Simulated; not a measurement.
## Short convergence ladders for the (111) slab of Sn (cut from a parent of space group no. 227; 4 atoms in the cell)

```
Sn
1.0
    4.60218     0.00000     0.00000
    2.30109     3.98561     0.00000
    0.00000     0.00000    20.57601
Sn
4
Cartesian
  4.02691   2.32494   7.00000
  4.02691   2.32494   9.81829
  6.32800   3.65347  10.75771
  6.32800   3.65347  13.57601
```

Every slab here is cut through the buckled bilayers, not between them as is usual for (111). The outermost atoms keep only the bond along the surface normal, so more bonds are broken than on the usual face.

Base method: PBE (plane waves, PAW).

Base settings: basis.ecutwfc = 30.9 Ry; kpoints.mp_grid.grid = 6 6 1; hamiltonian.xc = pbe; hamiltonian.pseudopotentials = {kind: paw} (the program's default PAW files); scf.occupations.method = fermi_dirac; scf.occupations.width = 0.0015 Ry.

The count of work is k-points × plane waves × bands × iterations; it is no time. 

**The k-point mesh**

Only quantities that move along the ladder and can be compared are tabulated.

| kpoints.mp_grid.grid | free energy less the last step's (meV/atom) | largest difference of a force vector from the last step's (eV/Å) | count of work / last |
|---|---|---|---|
| 2 2 1 | 96.51 | 0.152 | 0.052 |
| 3 3 1 | 129.78 | 0.238 | 0.070 |
| 4 4 1 | 25.79 | 0.069 | 0.094 |
| 5 5 1 | 7.92 | 0.008 | 0.10 |
| 6 6 1 | 6.53 | 0.006 | 0.15 |
| 7 7 1 | 1.41 | 0.005 | 0.17 |
| 8 8 1 | 1.78 | 0.007 | 0.21 |
| 10 10 1 | 0.70 | 0.007 | 0.29 |
| 11 11 1 | 0.49 | 0.001 | 0.33 |
| 13 13 1 | 0.54 | 0.002 | 0.44 |
| 16 16 1 | 0.16 | 0.002 | 0.62 |
| 18 18 1 | -0.04 | 0.002 | 0.67 |
| 21 21 1 | 0.00 | 0.000 | 1.0 |

Coarsest kpoints.mp_grid.grid that holds the forces within 0.01 eV/Å of the last step, with all finer ones: 5 5 1, at 0.10 of the last step's count of work; the step before is off by 0.069 eV/Å.

Coarsest kpoints.mp_grid.grid that holds the free energy within 1 meV/atom of the last step, with all finer ones: 10 10 1, at 0.29 of the last step's count of work; the step before is off by 1.8 meV/atom.

**The depth of the slab**

On a (111) slab of Sn (cut from a parent of space group no. 227; 2 atoms in the cell), and deeper slabs, all with the unusual cut through the bilayers. The surface energies are for this termination, not for the usual (111) face.

Surface energy = (E_slab − N e_bulk)/2A, with e_bulk from the bulk crystal on its finest mesh (165 k-points); errors per atom of slab and bulk, whose meshes differ, grow with N.

The mesh stays at the base's, so the ladder's end is converged at best in this setting alone.

Only quantities that move along the ladder and can be compared are tabulated.

| atoms | unrelaxed surface energy (J/m²) | count of work / last |
|---|---|---|
| 2 | 1.216 | 0.047 |
| 4 | 1.251 | 0.096 |
| 6 | 1.223 | 0.17 |
| 8 | 1.241 | 0.23 |
| 10 | 1.252 | 0.37 |
| 12 | 1.253 | 0.49 |
| 16 | 1.262 | 1.0 |

State of the unrelaxed surface energy at the end of the ladder: still drifting one way, by 0.010 J/m² over the last two steps, so the last step is no safe reference. The drift may come from the k-point meshes as well as from the depth.

On the base run: the starting cell has typed, rounded lattice constants, without a prior relaxation at this level. The slab is cut from that crystal, and its faces are unrelaxed. Its lattice was rescaled by up to half a per cent.

Keys are those of the program.
